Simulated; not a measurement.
Consider ZnTe in the zinc blende structure (space group F-43m, No. 216).

```yaml
crystal:
  lattice:
    - [0.00000, 3.05735, 3.05735]
    - [3.05735, 0.00000, 3.05735]
    - [3.05735, 3.05735, 0.00000]
  atoms:
    - { symbol: Te, position: [0.75000, 0.75000, 0.75000] }
    - { symbol: Zn, position: [0.00000, 0.00000, 0.00000] }
```

Cartesian axes are those of the cell as printed.

The values are results of r2SCAN (PAW, no spin-orbit coupling), earlier PAW set, not measurements.

Strains are applied to the cell and any free atomic positions relax; under biaxial strain the out-of-plane vector relaxes too.

One change was made to it. Results:

The electron mass (principal values) changes from 0.11 mₑ (at Γ) to 0.11, 0.11, 0.11 mₑ (at Γ); the band gap grows by 0.022 eV (1.78 eV → 1.81 eV); the pressure (mean of the normal stresses, compression positive) goes up by 0.485 GPa (0.01 GPa → 0.49 GPa).

### Question
What was done to the base?
A) biaxial strain −0.67 %, plane normal [111], relaxed out of plane
B) uniaxial strain ε_yy = +1.59 %
C) isotropic strain −2.09 %
D) biaxial strain −0.34 %, plane normal [001], relaxed out of plane
E) uniaxial strain ε_zz = +4.85 %

### Answer
A, biaxial strain −0.67 %, plane normal [111], relaxed out of plane. For comparison, the electron mass in the other runs: biaxial strain −0.34 %, plane normal [001], relaxed out of plane gives 0.11 mₑ (at Γ); uniaxial strain ε_zz = +4.85 % gives 0.10 mₑ (at Γ); uniaxial strain ε_yy = +1.59 % gives 0.11 mₑ (at Γ); isotropic strain −2.09 % gives 0.12 mₑ (at Γ).

With Te present, leaving out spin-orbit coupling can change the band edges. Effective masses come from finite differences of ±0.01 Å⁻¹. One number stands for values within 4 % of each other. Stability against distortions was not tested.
